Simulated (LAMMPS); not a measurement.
Quenches with several potentials: a melt of Ni (fcc), cooled from 2590 K to 300 K at 3e+12 K/s, at zero pressure. Each potential had one quench, and the cells differ in size: 2048 atoms for CuNi.eam.alloy, NiAlH_jea.eam.alloy and the universal-3 set, 864 for Ni.adp and library.meam-Ni, 500 for the other two MEAM sets. Whether a melt freezes can depend on cell size and chance as well as on the potential.

Interatomic potentials used:
- EAM-type CuNi.eam.alloy: classical MD, pair style eam/alloy, file CuNi.eam.alloy (LAMMPS); Onat and Durukanoglu, J Phys Cond Matt, 26, 035404 (2014)
- EAM-type Ni.adp: classical MD, pair style adp, file Ni.adp (LAMMPS); Mishin et al, Acta Mater, 53, 4029 (2005)
- EAM-type NiAlH_jea.eam.alloy: classical MD, pair style eam/alloy, file NiAlH_jea.eam.alloy (LAMMPS); Moody and Baskes, Modell Sim Mater Sci Eng, 3, 289-307 (1995)
- EAM-type universal-3 set of Foiles, Baskes and Daw: classical MD, pair style eam, the elements' _u3.eam files (universal-3 set of Foiles, Baskes and Daw) (LAMMPS); Foiles et al, Phys Rev B, 33, 7983 (1986)
- MEAM MoCoNiVFeAlCr_2nn.meam: classical MD, pair style meam, file MoCoNiVFeAlCr_2nn.meam (LAMMPS); Wang, J., Kwon, H., Kim, H.S. et al. A neural network model for high entropy alloy design. npj Comput Mater 9, 60 (2023).
- MEAM Ni.meam: classical MD, pair style meam, file Ni.meam (LAMMPS)
- MEAM library.meam-Ni: classical MD, pair style meam, file library.meam (library.meam-Ni) (LAMMPS); Baskes, Phys Rev B, 46, 2727-2742 (1992)

```json
[
 {"potential": "EAM-type CuNi.eam.alloy", "state": "crystallised", "density": "8.65 g/cm³ (one sample)", "coordination number": "12.3 (counted to 3.10 Å)", "most common Ni-Ni-Ni angle": "at the 3° bin centred on 58.5°, after smoothing over three bins (mean of all 97°)", "energy above the crystal": "-", "rough cost (ms per atom and simulated ps)": "1 to 3"},
 {"potential": "EAM-type Ni.adp", "state": "glass", "density": "8.69 g/cm³ (one sample)", "coordination number": "13.2 (counted to 3.30 Å)", "most common Ni-Ni-Ni angle": "at the 3° bin centred on 58.5°, after smoothing over three bins (mean of all 96°)", "energy above the crystal": "0.117 eV/atom", "rough cost (ms per atom and simulated ps)": "3 to 10"},
 {"potential": "EAM-type NiAlH_jea.eam.alloy", "state": "glass", "density": "8.36 g/cm³ (one sample)", "coordination number": "13.0 (counted to 3.30 Å)", "most common Ni-Ni-Ni angle": "at the 3° bin centred on 58.5°, after smoothing over three bins (mean of all 96°)", "energy above the crystal": "0.101 eV/atom", "rough cost (ms per atom and simulated ps)": "0.3 to 1"},
 {"potential": "EAM-type universal-3 set of Foiles, Baskes and Daw", "state": "crystallised", "density": "8.75 g/cm³ (one sample)", "coordination number": "12.0 (counted to 3.06 Å)", "most common Ni-Ni-Ni angle": "at the 3° bin centred on 58.5°, after smoothing over three bins (mean of all 98°)", "energy above the crystal": "0.025 eV/atom", "rough cost (ms per atom and simulated ps)": "1 to 3"},
 {"potential": "MEAM MoCoNiVFeAlCr_2nn.meam", "state": "crystallised", "density": "8.69 g/cm³ (one sample)", "coordination number": "11.9 (counted to 3.02 Å)", "most common Ni-Ni-Ni angle": "at the 3° bin centred on 58.5°, after smoothing over three bins (mean of all 97°)", "energy above the crystal": "0.071 eV/atom", "rough cost (ms per atom and simulated ps)": "3 to 10"},
 {"potential": "MEAM Ni.meam", "state": "partly crystallised (about half of the atoms solid-like)", "density": "8.59 g/cm³ (one sample)", "coordination number": "10.8 (counted to 2.86 Å)", "most common Ni-Ni-Ni angle": "at the 3° bin centred on 58.5°, after smoothing over three bins (mean of all 97°)", "energy above the crystal": "0.116 eV/atom", "rough cost (ms per atom and simulated ps)": "3 to 10"},
 {"potential": "MEAM library.meam-Ni", "state": "glass", "density": "8.55 g/cm³ (one sample)", "coordination number": "10.4 (counted to 2.86 Å)", "most common Ni-Ni-Ni angle": "at the 3° bin centred on 61.5°, after smoothing over three bins (mean of all 98°)", "energy above the crystal": "0.147 eV/atom", "rough cost (ms per atom and simulated ps)": "1 to 3"}
]
```

Costs are rough: whole-run CPU time with set-up and analysis, from shared machines, in bands a factor of about three wide.

Caution (all rows, glasses included): the cell keeps the atom count and shape of the starting crystal, which eases freezing.

Caution: the potential MEAM library.meam-Ni is a first-neighbour MEAM set with a 4 Å cutoff, used here without a parameter file and away from the static properties it was fitted to.
